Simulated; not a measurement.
A set of cells, compared by their spacing of layers.

Cell A: Mg(GaN)11 (P3m1), 23 atoms in the cell; this is a structure built by hand that this text hasn't matched to a measured one; metallic (partly filled levels) with PBE, k-point mesh 12×12×2 on the run's own vectors.
```
CELL_PARAMETERS angstrom
      3.20706     0.00000     0.00000
     -1.60353     2.77739     0.00000
      0.00000     0.00000    31.06272
ATOMIC_POSITIONS crystal
  N  0.33333 0.66667 0.00931
  Ga 0.66667 0.33333 0.03394
  N  0.66667 0.33333 0.09704
  Ga 0.33333 0.66667 0.11843
  N  0.33333 0.66667 0.18156
  Ga 0.66667 0.33333 0.20307
  N  0.66667 0.33333 0.26619
  Ga 0.33333 0.66667 0.28769
  N  0.33333 0.66667 0.35081
  Ga 0.66667 0.33333 0.37231
  N  0.66667 0.33333 0.43543
  Ga 0.33333 0.66667 0.45694
  N  0.33333 0.66667 0.52005
  Ga 0.66667 0.33333 0.54156
  N  0.66667 0.33333 0.60468
  Ga 0.33333 0.66667 0.62619
  N  0.33333 0.66667 0.68931
  Ga 0.66667 0.33333 0.71083
  N  0.66667 0.33333 0.77395
  Ga 0.33333 0.66667 0.79547
  N  0.33333 0.66667 0.85849
  Ga 0.66667 0.33333 0.88210
  Mg 0.00000 0.00000 0.95685
```

Cell B: Mg(GaN)9 (P3m1), 19 atoms in the cell; this is a structure built by hand that this text hasn't matched to a measured one; metallic (partly filled levels) with PBE, k-point mesh 12×12×2 on the run's own vectors.
```xyz
19
Lattice="3.2043 0.0000 0.0000 -1.6022 2.7750 0.0000 0.0000 0.0000 25.8087" Properties=species:S:1:pos:R:3 pbc="T T T"
N      0.0000     1.8500     0.2729
Ga     1.6022     0.9250     1.0449
N      1.6022     0.9250     3.0007
Ga     0.0000     1.8500     3.6709
N      0.0000     1.8500     5.6280
Ga     1.6022     0.9250     6.3015
N      1.6022     0.9250     8.2583
Ga     0.0000     1.8500     8.9315
N      0.0000     1.8500    10.8884
Ga     1.6022     0.9250    11.5615
N      1.6022     0.9250    13.5183
Ga     0.0000     1.8500    14.1914
N      0.0000     1.8500    16.1483
Ga     1.6022     0.9250    16.8216
N      1.6022     0.9250    18.7786
Ga     0.0000     1.8500    19.4518
N      0.0000     1.8500    21.4065
Ga     1.6022     0.9250    22.1433
Mg     0.0000     0.0000    24.4642
```

Cell C: Mg(GaN)7 (P3m1), 15 atoms in the cell; this is a structure built by hand that this text hasn't matched to a measured one; metallic (partly filled levels) with PBE, k-point mesh 12×12×2 on the run's own vectors.
```yaml
crystal:
  lattice:
    - [3.20020, 0.00000, 0.00000]
    - [-1.60010, 2.77145, 0.00000]
    - [0.00000, 0.00000, 20.56059]
  atoms:
    - { symbol: N, position: [0.33333, 0.66667, 0.01227] }
    - { symbol: Ga, position: [0.66667, 0.33333, 0.05030] }
    - { symbol: N, position: [0.66667, 0.33333, 0.14514] }
    - { symbol: Ga, position: [0.33333, 0.66667, 0.17815] }
    - { symbol: N, position: [0.33333, 0.66667, 0.27306] }
    - { symbol: Ga, position: [0.66667, 0.33333, 0.30622] }
    - { symbol: N, position: [0.66667, 0.33333, 0.40112] }
    - { symbol: Ga, position: [0.33333, 0.66667, 0.43426] }
    - { symbol: N, position: [0.33333, 0.66667, 0.52917] }
    - { symbol: Ga, position: [0.66667, 0.33333, 0.56231] }
    - { symbol: N, position: [0.66667, 0.33333, 0.65723] }
    - { symbol: Ga, position: [0.33333, 0.66667, 0.69036] }
    - { symbol: N, position: [0.33333, 0.66667, 0.78518] }
    - { symbol: Ga, position: [0.66667, 0.33333, 0.82135] }
    - { symbol: Mg, position: [0.00000, 0.00000, 0.93432] }
```

Cell D: Mg(GaN)5 (P3m1), 11 atoms in the cell; this is a structure built by hand that this text hasn't matched to a measured one; metallic (partly filled levels) with PBE, k-point mesh 12×12×4 on the run's own vectors.
```xyz
11
Lattice="3.1926 0.0000 0.0000 -1.5963 2.7649 0.0000 0.0000 0.0000 15.3036" Properties=species:S:1:pos:R:3 pbc="T T T"
N      0.0000     1.8433     0.2153
Ga     1.5963     0.9216     1.0145
N      1.5963     0.9216     2.9549
Ga     0.0000     1.8433     3.6481
N      0.0000     1.8433     5.5896
Ga     1.5963     0.9216     6.2864
N      1.5963     0.9216     8.2278
Ga     0.0000     1.8433     8.9240
N      0.0000     1.8433    10.8636
Ga     1.5963     0.9216    11.6211
Mg     0.0000     0.0000    13.9441
```

Plane-wave PAW calculations with the program, its default PAW set. Each column's cells are at rest at that level. Cells are local rest points, mostly with their start's symmetry. Larger cells are relaxed from a start prepared with the learned potential CHGNet, on a coarser mesh till forces fall under 0.03 eV/Å, which some starts already meet. The meshes named are those of the closing points. For stacks the gap between the facing planes of neighbouring layers, for slabs the distance of the two top planes (atoms within 0.45 Å in height make one plane), for layered crystals the repeat.

Values (Å):

```
system             PBE
------  --------------
A       31.06 (repeat)
B       25.81 (repeat)
C       20.56 (repeat)
D       15.30 (repeat)
```

With PBE the value is lowest for D and highest for A.
